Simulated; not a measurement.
Start from C in the diamond structure (space group Fd-3m, No. 227; a = 3.572 Å). Axes: x, y, z lie along the cube axes.

Calculations: PBE/PAW, without spin-orbit coupling.

Before the change:

* **Shortest interatomic distance**: 1.547 Å
* **Pressure**: 0.1 kbar

Now apply this change: biaxial strain −1.20 %, plane normal [001], relaxed out of plane (Cartesian); in-plane vectors clamped, the third vector and the atoms free.

**Question.** What happens to the shortest interatomic distance?

**Answer.** The shortest interatomic distance drops by 0.011 Å (1.547 Å → 1.536 Å).

**Question.** How does this affect the out-of-plane strain?

**Answer.** The out-of-plane strain comes out as +0.29 %.

**Question.** What does the calculation give for the pressure after the change?

**Answer.** The pressure (mean of the normal stresses, compression positive) grows by 95.8 kbar, from 0.1 kbar to 95.9 kbar.

No phonon test of stability was made.
